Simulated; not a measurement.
A structure of Nb 3C with twin stacking, 10 layers (in a parent form that need not be the stable one) off equilibrium:

```yaml
crystal:
  lattice:
    - [2.98291, 0.00000, 0.00000]
    - [-1.49145, 2.58327, 0.00000]
    - [0.00000, 0.00000, 24.35532]
  atoms:
    - { symbol: Nb, position: [0.00000, 0.00000, 0.00000] }
    - { symbol: Nb, position: [0.33333, 0.66667, 0.10000] }
    - { symbol: Nb, position: [0.66667, 0.33333, 0.20000] }
    - { symbol: Nb, position: [0.00000, 0.00000, 0.30000] }
    - { symbol: Nb, position: [0.33333, 0.66667, 0.40000] }
    - { symbol: Nb, position: [0.66667, 0.33333, 0.50000] }
    - { symbol: Nb, position: [0.33333, 0.66667, 0.60000] }
    - { symbol: Nb, position: [0.00000, 0.00000, 0.70000] }
    - { symbol: Nb, position: [0.66667, 0.33333, 0.80000] }
    - { symbol: Nb, position: [0.33333, 0.66667, 0.90000] }
```

All values below come from PBE (plane waves to 420 eV, PAW). No spin–orbit coupling; the runs are not spin-polarised. Its k-point mesh 21×21×2, Fermi–Dirac width 0.05 eV.

### Question
What forces act on the atoms (eV/Å, in the order given), and what is the pressure?

### Answer
```
atom     Fx     Fy      Fz
----  -----  -----  ------
Nb1   0.000  0.000   0.000
Nb2   0.000  0.000   0.037
Nb3   0.000  0.000  -0.061
Nb4   0.000  0.000   0.061
Nb5   0.000  0.000  -0.037
Nb6   0.000  0.000   0.000
Nb7   0.000  0.000   0.037
Nb8   0.000  0.000  -0.061
Nb9   0.000  0.000   0.061
Nb10  0.000  0.000  -0.037
```

Pressure: -0.24 GPa.
